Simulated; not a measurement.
The reference is InAs in the zinc blende structure (space group F-43m, No. 216; a = 6.087 Å).

It is then changed as follows: full substitution In → Al, then cell and atoms are relaxed.

Levels (PAW): PBEsol (420 eV, without spin-orbit coupling); PBEsol+SOC (420 eV, noncollinear with spin-orbit coupling).

The geometry is relaxed with PBEsol.

| Item | Value |
|---|---|
| PBEsol gap character | indirect, Γ → X |
| PBEsol width of the top valence band | 2.82 eV |
| PBEsol valence-band top at Γ | 0.00, 0.00, 0.00 eV |

### Question
Predict the gap character, width of the top valence band, hole mass and valence-band top at Γ from PBEsol+SOC.

### Answer
The gap character remains indirect, Γ → X; the width of the top valence band increases by 0.09 eV, from 2.82 eV to 2.91 eV; the hole mass (degenerate bands, along [100]) amounts to 0.14, 0.46 mₑ (at Γ); the valence-band top at Γ (three highest Kramers pairs, from the VBM) changes from 0.00, 0.00, 0.00 eV to 0.00, 0.00, -0.30 eV. The threefold valence maximum splits by Δso ≈ 0.30 eV.

Single points use the geometry relaxed with PBEsol. The spin-orbit shifts are approximate. Masses are band curvatures over ±0.01 Å⁻¹ around the edge. No phonon test of stability was made. The runs without spin-orbit coupling are not spin-polarised. The zero or small gap of InAs can change with the level of theory.
